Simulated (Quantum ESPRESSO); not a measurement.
A user runs Quantum ESPRESSO on Li₂SnF₆ (P-31m, 9 atoms in the cell) and asks whether the run is sound. The aim is a self-consistent single point with DFT, PBEsol, plane waves, GBRV 1.5 ultrasoft (PBESOL) pseudopotentials.

Cell that was meant: a = 4.9095 Å, b = 4.9095 Å, c = 4.5380 Å, α = 90.00°, β = 90.00°, γ = 120.00°.

Part of the input:

```fortran
   occupations = 'smearing'
   smearing = 'gauss'
   degauss = 0.00147
   tot_charge = 1
/
&electrons
   conv_thr = 1.0d-10
```

The program printed (abridged):

```
     G-vector sticks info
     --------------------
     sticks:   dense  smooth     PW     G-vecs:    dense   smooth      PW
   [... lines left out ...]
        k(    1) = (   0.0000000   0.0000000   0.0000000), wk =   0.0044643
        k(    2) = (   0.0000000   0.0000000   0.1545510), wk =   0.0089286
        k(    3) = (   0.0000000   0.0000000   0.3091020), wk =   0.0089286
   [... 52 lines left out ...]

     Dense  grid:    30471 G-vectors     FFT dimensions: (  45,  45,  40)

     Smooth grid:    21917 G-vectors     FFT dimensions: (  40,  40,  36)

     Initial potential from superposition of free atoms

     starting charge      60.0983, renormalised to      61.0000
     Self-consistent Calculation

     iteration #  1     ecut=    40.00 Ry     beta= 0.70

     Threshold (ethr) on eigenvalues was too large:
     Diagonalizing with lowered threshold

     total energy              =    -479.50553878 Ry
     estimated scf accuracy    <       0.53713704 Ry

     iteration #  2     ecut=    40.00 Ry     beta= 0.70

     total energy              =    -479.65665276 Ry
     estimated scf accuracy    <       0.30030914 Ry

     iteration #  3     ecut=    40.00 Ry     beta= 0.70

     total energy              =    -479.72366917 Ry
     estimated scf accuracy    <       0.00661857 Ry

   [... 4 blocks of this kind left out ...]

     iteration #  8     ecut=    40.00 Ry     beta= 0.70

     total energy              =    -479.72520012 Ry
     estimated scf accuracy    <          1.1E-09 Ry

     iteration #  9     ecut=    40.00 Ry     beta= 0.70
     End of self-consistent calculation

     the Fermi energy is     1.4873 ev

!    total energy              =    -479.72520012 Ry
     estimated scf accuracy    <          9.3E-11 Ry
     smearing contrib. (-TS)   =      -0.00035685 Ry
     internal energy E=F+TS    =    -479.72484326 Ry

     convergence has been achieved in   9 iterations

     Forces acting on atoms (cartesian axes, Ry/au):

     atom    1 type  1   force =    -0.00000000   -0.00000000    0.00000000
     atom    2 type  1   force =    -0.00000000   -0.00000000    0.00000000
     atom    3 type  2   force =     0.00000000   -0.00000000    0.00000000
     atom    4 type  3   force =     0.00294942    0.00510855    0.00285577
   [... lines left out ...]

     Total force =     0.016053     Total SCF correction =     0.000030

          total   stress  (Ry/bohr**3)                   (kbar)     P=     -160.25
  -0.00106166  -0.00000000   0.00000000         -156.18       -0.00        0.00
  -0.00000000  -0.00106166   0.00000000           -0.00     -156.18        0.00
   0.00000000   0.00000000  -0.00114467            0.00        0.00     -168.39

   JOB DONE.
```

Q: Is this run sound? If not, what is wrong?

A: The run is not sound. The fault is an unintended net charge. A charged periodic cell changes the electron count and is neutralised by a uniform background, so energy, forces and pressure belong to another system. To fix it, remove the charge. The run converged in 9 iterations without an error; against the sound input the pressure goes from 1.02 to -16.02 GPa, the largest force goes from 0.050 to 0.169 eV/Å and no clean gap remains on the mesh (levels overlap or are partly filled), against 5.21 eV before.

An input that runs soundly differs in these lines (not the only fix; some lines may just follow from the change or write a value another way):
```diff
-   tot_charge = 1
```

With that input, the run converged in 10 iterations: free energy E − TS -6525.2424 eV; top of the valence band (on the code's own zero) 2.04 eV; gap on the k-point mesh 5.21 eV; pressure 1.02 GPa; largest force (vector length) 0.050 eV/Å (DFT, PBEsol, plane waves, GBRV 1.5 ultrasoft (PBESOL) pseudopotentials).

On the sound input: the starting cell comes from a database of computed structures (which also holds hypothetical and non-ambient phases and stackings), without a prior relaxation at this level.
